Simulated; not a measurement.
Starting structure for H on the 1x1 (110) surface of 3C silicon carbide (cut with top plane C + Si), one in a 2x2 cell, started at the site 'top C'.

Host crystal: 3C silicon carbide, with a band gap (PBE, scalar-relativistic without spin-orbit coupling).

```yaml
crystal:
  lattice:
    - [6.19426, 0.00000, 0.00000]
    - [0.00000, 8.76000, 0.00000]
    - [0.00000, 0.00000, 27.00000]
  atoms:
    - { symbol: C, position: [0.00000, 0.36841, 0.35704] }
    - { symbol: C, position: [0.00000, 0.86841, 0.35704] }
    - { symbol: C, position: [0.50000, 0.36841, 0.35704] }
    - { symbol: C, position: [0.50000, 0.86841, 0.35704] }
    - { symbol: Si, position: [0.25000, 0.27125, 0.36602] }
    - { symbol: Si, position: [0.25000, 0.77125, 0.36602] }
    - { symbol: Si, position: [0.75000, 0.27125, 0.36602] }
    - { symbol: Si, position: [0.75000, 0.77125, 0.36602] }
    - { symbol: C, position: [0.25000, 0.11854, 0.41341] }
    - { symbol: C, position: [0.25000, 0.61854, 0.41341] }
    - { symbol: C, position: [0.75000, 0.11854, 0.41341] }
    - { symbol: C, position: [0.75000, 0.61854, 0.41341] }
    - { symbol: Si, position: [0.00000, 0.99658, 0.41191] }
    - { symbol: Si, position: [0.00000, 0.49658, 0.41191] }
    - { symbol: Si, position: [0.50000, 0.99658, 0.41191] }
    - { symbol: Si, position: [0.50000, 0.49658, 0.41191] }
    - { symbol: C, position: [0.00000, 0.37268, 0.47117] }
    - { symbol: C, position: [0.00000, 0.87268, 0.47117] }
    - { symbol: C, position: [0.50000, 0.37268, 0.47117] }
    - { symbol: C, position: [0.50000, 0.87268, 0.47117] }
    - { symbol: Si, position: [0.25000, 0.24764, 0.47189] }
    - { symbol: Si, position: [0.25000, 0.74764, 0.47189] }
    - { symbol: Si, position: [0.75000, 0.24764, 0.47189] }
    - { symbol: Si, position: [0.75000, 0.74764, 0.47189] }
    - { symbol: C, position: [0.25000, 0.12267, 0.52883] }
    - { symbol: C, position: [0.25000, 0.62267, 0.52883] }
    - { symbol: C, position: [0.75000, 0.12267, 0.52883] }
    - { symbol: C, position: [0.75000, 0.62267, 0.52883] }
    - { symbol: Si, position: [0.00000, 0.99762, 0.52811] }
    - { symbol: Si, position: [0.00000, 0.49762, 0.52811] }
    - { symbol: Si, position: [0.50000, 0.99762, 0.52811] }
    - { symbol: Si, position: [0.50000, 0.49762, 0.52811] }
    - { symbol: C, position: [0.00000, 0.36850, 0.58659] }
    - { symbol: C, position: [0.00000, 0.86850, 0.58659] }
    - { symbol: C, position: [0.50000, 0.36850, 0.58659] }
    - { symbol: C, position: [0.50000, 0.86850, 0.58659] }
    - { symbol: Si, position: [0.25000, 0.24654, 0.58809] }
    - { symbol: Si, position: [0.25000, 0.74654, 0.58809] }
    - { symbol: Si, position: [0.75000, 0.24654, 0.58809] }
    - { symbol: Si, position: [0.75000, 0.74654, 0.58809] }
    - { symbol: C, position: [0.25000, 0.11836, 0.64296] }
    - { symbol: C, position: [0.25000, 0.61836, 0.64296] }
    - { symbol: C, position: [0.75000, 0.11836, 0.64296] }
    - { symbol: C, position: [0.75000, 0.61836, 0.64296] }
    - { symbol: Si, position: [0.00000, 0.02120, 0.63398] }
    - { symbol: Si, position: [0.00000, 0.52120, 0.63398] }
    - { symbol: Si, position: [0.50000, 0.02120, 0.63398] }
    - { symbol: Si, position: [0.50000, 0.52120, 0.63398] }
    - { symbol: H, position: [0.25000, 0.11836, 0.68370] }
```

Method: PBE (plane waves to 420 eV, PAW).

Model: 49-atom slab, 7.7 Å thick at the start under the adsorbate (thin: gaps and levels are the slab's own), 3x3x1 mesh, Fermi-Dirac 0.01 eV, dipole correction, 24 atoms held, the rest relaxed; start symmetry kept, larger cells not searched; spin-polarised, no spin-orbit, no U, no dispersion correction. Held atoms (counted from 1): 1, 2, 3, 4, 5, 6, 7, 8, 9, 10, 11, 12, 13, 14, 15, 16, 17, 18, 19, 20, 21, 22, 23, 24.

Question: Which atoms move most when this structure relaxes, how far, and what energy is gained?

Answer: the energy falls by 0.88 eV. The run ends with a moment of 0.1 μB a cell, a value that depends on the mesh. At the end it is bonded to C. In PBE it is, or lies within 0.03 eV of, the lowest of the starts that converged. Moves over a fifth of the largest (Å, atoms counted from 1):

```json
[
 {"atom": "H49", "Δx": "0.00", "Δy": "0.63", "Δz": "-0.18"}
]
```

Path of the relaxation:

| step | E − E_final (eV) |
|---|---|
| 1 | 0.881 |
| 2 | 0.378 |
| 3 | 0.099 |
| 4 | 0.020 |
| 6 | 0.001 |
| 7 | 0.000 |
